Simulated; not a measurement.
# Computed paths: Ta-vacancy pair in hcp Ru, neutral cell

System: Ta-vacancy pair (Ta on one host Ru site, one Ru site vacant) in hcp Ru (neutral cell). Computed with PBE, PAW (plane waves to 420 eV).

36-site cell at the relaxed PBE lattice, a 2×2×2 k-point mesh shifted by half a step along c, smearing 0.10 eV, spin-restricted, no finite-size correction. Static, classical nuclei. Spin-orbit coupling is left out. Forms of the defect that were not tried may lie lower.

Barriers and site energies: single points on a 4×4×4 k-point mesh shifted by half a step along c at the bands' geometries (they differ from the bands' own by up to 0.19 eV, and are uncertain by about as much). The second start site lies 0.15 eV over the lowest on the bands' own mesh, so the 0.02 eV between the two sites is not resolved.

```tsv
Route	Start site over the lowest site run (eV)	Hop (Å)	Forward barrier (eV)	Backward barrier (eV)	Neighbours at the start	Neighbours at the saddle	Saddle order	Forward, on the band's own sampling (eV)
the Ta atom itself jumps into the vacancy (Ta-vacancy distance between ideal sites 2.66 Å throughout)	0.00	2.42	1.19	1.19	2 Ru at 2.66, 2 Ru at 2.69, 2 Ru at 2.74, 3 Ru at 2.77, 2 Ru at 2.78 Å	4 Ru at 2.50, 4 Ru at 3.03 Å	not checked, on a symmetry element	1.38
the Ta atom itself jumps into the vacancy (Ta-vacancy distance between ideal sites 2.72 Å throughout)	0.02	2.59	1.62	1.62	2 Ru at 2.68, 4 Ru at 2.71, Ru at 2.72, 2 Ru at 2.75, Ru at 2.77, Ru at 2.81 Å	Ru at 2.48, 2 Ru at 2.50, Ru at 2.61, 4 Ru at 2.91 Å	not checked, on a symmetry element	1.69
```

Paths come from CI-NEB runs. Of the routes that converged and passed our checks, the lowest saddle point lies 1.19 eV above the lowest of the sites run (the Ta atom itself jumps into the vacancy (Ta-vacancy distance between ideal sites 2.66 Å throughout)); other sites, such as split forms, and other routes may lie lower. A band can be held on a symmetry element, so unchecked saddle points there may be too high.

The whole set of runs took around 1.4 core-hours (rough).
